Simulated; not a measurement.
# Response to strain in CsPbBr3

The reference is CsPbBr3 in the cubic perovskite structure (space group Pm-3m, No. 221; a = 5.872 Å). Axes: x, y, z lie along the cube axes.

Strains are applied to the cell and any free atomic positions relax.

Computed with PBEsol (PAW; 420 eV plane waves; no SOC).

Notes on the quantities. energy relative to the base: free energy F.

```json
[
 {"variant": "base", "band gap": "1.43 eV", "volume per atom": "40.50 Å³", "energy relative to the base": "0 meV/atom", "hole mass": "0.13 mₑ (at R)"},
 {"variant": "uniaxial strain ε_zz = −3.00 %", "band gap": "(withheld)", "volume per atom": "39.28 Å³", "energy relative to the base": "+6.7 meV/atom", "hole mass": "(withheld)"},
 {"variant": "uniaxial strain ε_zz = −2.40 %", "band gap": "1.26 eV", "volume per atom": "39.52 Å³", "energy relative to the base": "+4.2 meV/atom", "hole mass": "0.11 mₑ along z, 0.13 mₑ across (at R)"},
 {"variant": "uniaxial strain ε_zz = −1.80 %", "band gap": "1.30 eV", "volume per atom": "39.77 Å³", "energy relative to the base": "+2.3 meV/atom", "hole mass": "0.11 mₑ along z, 0.13 mₑ across (at R)"},
 {"variant": "uniaxial strain ε_zz = −1.20 %", "band gap": "1.35 eV", "volume per atom": "40.01 Å³", "energy relative to the base": "+1.0 meV/atom", "hole mass": "0.12 mₑ along z, 0.13 mₑ across (at R)"},
 {"variant": "uniaxial strain ε_zz = −0.60 %", "band gap": "(withheld)", "volume per atom": "40.25 Å³", "energy relative to the base": "+0.2 meV/atom", "hole mass": "–"}
]
```

Fill in the withheld entries from the trend.


- uniaxial strain ε_zz = −3.00 %, band gap: 1.21 eV
- uniaxial strain ε_zz = −3.00 %, hole mass: 0.10 mₑ along z, 0.13 mₑ across (at R)
- uniaxial strain ε_zz = −0.60 %, band gap: 1.39 eV

With Pb present, leaving out spin-orbit coupling can change the band edges. Masses are band curvatures over ±0.01 Å⁻¹ around the edge. No phonon test of stability was made. Many cubic perovskites are stable only at high temperature; tilts and polar distortions were not tested. This is not the structure that CsPbBr3 has at room temperature and ambient pressure.
